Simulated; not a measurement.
A structure of TaS2 on TaS2 (TaS2 trigonal-prismatic (1H); facing atoms over hollows or bridges) off equilibrium:

```yaml
crystal:
  lattice:
    - [3.31285, 0.00000, 0.00000]
    - [-1.65642, 2.86901, 0.00000]
    - [0.00000, 0.00000, 27.38000]
  atoms:
    - { symbol: S, position: [0.66667, 0.33333, 0.32871] }
    - { symbol: Ta, position: [0.33333, 0.66667, 0.38605] }
    - { symbol: S, position: [0.66667, 0.33333, 0.44339] }
    - { symbol: S, position: [0.33333, 0.66667, 0.55661] }
    - { symbol: Ta, position: [0.66667, 0.33333, 0.61395] }
    - { symbol: S, position: [0.33333, 0.66667, 0.67129] }
```

Calculation: PBE+D3(BJ) (plane waves to 420 eV, PAW). No spin–orbit coupling; the runs are not spin-polarised. Its k-point mesh 15×15×1, Fermi–Dirac width 0.05 eV. A dipole correction is on.

**Question.** What forces act on the atoms (eV/Å, in the order given)?

**Answer.** 
```csv
atom,Fx,Fy,Fz
S1,0.000,0.000,0.044
Ta2,0.000,0.000,0.109
S3,0.000,0.000,-0.063
S4,0.000,0.000,0.063
Ta5,0.000,0.000,-0.109
S6,0.000,0.000,-0.044
```
